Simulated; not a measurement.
Consider the following.

```yaml
crystal:
  lattice:
    - [3.86997, 0.00000, 0.00000]
    - [-1.93499, 3.35150, 0.00000]
    - [1.93499, -1.11717, 3.15982]
  atoms:
    - { symbol: Al, position: [0.00000, 0.00000, 0.00000] }
    - { symbol: P, position: [0.75000, 0.25000, 0.75000] }
```

Space group of this cell: F-43m, zinc blende. The cell is taken as given.

Computed with PBEsol (plane waves, PAW).

The current runs along the normal of the first two printed vectors; no spin-orbit coupling. Scaled by the factor s: all lengths (ions clamped). Meshes 10×10×10 and 12×12 across the current in all rows.

```tsv
s	mean pressure (GPa)	band gap (eV)
0.98	5.8	1.33
1.00	-0.1	1.46
1.02	-4.7	?
```

Problem. Take the slope of the band gap against ln s from the two given rows, extrapolate to s = 1.02, and say what the run there gives.

Solution. Slope = (1.33 − 1.46) / ln 0.98 = 6.43 eV. The line gives 1.46 + (6.43) × ln 1.02 = 1.59 eV. The run gives 1.56 eV, a little under the line; a good part of that difference comes from rounding the gaps to two decimals.
